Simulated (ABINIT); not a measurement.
**A short convergence ladder for Cs (Im-3m, 1 atom in the cell)**

```xyz
1
Lattice="-3.0347 3.0347 3.0347 3.0347 -3.0347 3.0347 3.0347 3.0347 -3.0347" Properties=species:S:1:pos:R:3 pbc="T T T"
Cs     0.0000     0.0000     0.0000
```

Base method: PBEsol, PAW (JTH v2.0 PBE PAW, files made for PBE) (plane waves; ABINIT).

Base settings: pseudos = [Cs.GGA_PBE-JTH.xml]; ecut = 571 eV; pawecutdg = 1143 eV; ixc = -116133; occopt = 7; tsmear = 0.1 eV; ngkpt = 4 4 4; nshiftk = 1; shiftk = 0 0 0; potentials = JTH v2.0 PBE PAW.

Core times come from one kind of shared machine, to one figure; runs under 30 s give none.

**The size of a vacancy's supercell**

On Cs (Im-3m, 2 atoms in the cell), and larger cells.

Steps: 2 x 1 x 1 supercell, one Cs atom taken out, nothing relaxed; 2 x 2 x 1 supercell, one Cs atom taken out, nothing relaxed; and so on, with the mesh thinned in proportion.

Only quantities that move along the ladder and can be compared are tabulated.

These are the values that this program gave, and no reference: the one-centre exchange-correlation terms come from a truncated expansion.

```tsv
atoms	unrelaxed vacancy energy (eV)	core time / last (rough)
2	0.148	0.3
4	0.246	0.5
8	0.308	1
```

Smallest size that holds the unrelaxed vacancy energy within 0.1 eV: not settled: the last two steps still differ by 0.062 eV, over half the tolerance, so the ladder does not show it.

On the base run: the starting cell has typed, rounded lattice constants, without a prior relaxation at this level. Its lattice was rescaled by up to half a per cent. The potentials were made for another functional than the one used.
